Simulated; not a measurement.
Cost and result by functional for the adsorption energy of OH on the 1x1 (101) surface of tetragonal ZrO2 (a metastable polymorph) (cut with top plane O), one in a 2x1 cell, started at the site 'over O at depth 1.5 Å', in the program (plane waves, PAW). Single points on the PBE structure, on one kind of machine; costs are rough ratios of the slab run's core time (references not counted) to the cheapest single point. r2SCAN's cost holds its higher cutoff (500 against 420 eV). Differences are taken against r2SCAN for comparison alone: no measured value is at hand, so the table doesn't rank accuracy. The points keep PBE's geometry, so the relaxation of a polaron and the settling of charge on one site are left out.

Set-up: 38 atoms, 7.6 Å thick at the start under the adsorbate (thin: gaps and levels are the slab's own); mesh 3x3x1; 0.01 eV smearing; dipole correction on; 16 atoms held, the rest relaxed; no symmetry held; spin-polarised, ending with about 1.0 μB a cell; orders that need a larger cell were not tried, no spin-orbit, no U, no dispersion correction. At the end it is bonded to Zr. In PBE it is, or lies within 0.03 eV of, the lowest of the starts that converged. These notes are the PBE run's. RPBE: The program's check for a lower electronic state was not made. r2SCAN: The program's check for a lower electronic state was not made. Adsorption energies are against H2O(g) − ½ H2(g). A negative adsorption energy means that the adsorbate is more stable on the surface than in its reference.

| functional | relative cost | adsorption energy (eV) | less r2SCAN (eV) |
|---|---|---|---|
| RPBE | 1 | 1.54 | 0.27 |
| r2SCAN | 1 | 1.27 | 0.00 |
| PBE (the relaxed run's value) | – | 1.42 | 0.15 |

The values span 0.27 eV, while the single points' costs differ by a factor of roughly 1. Differences are of unrounded values.

The program is an electronic-structure code.
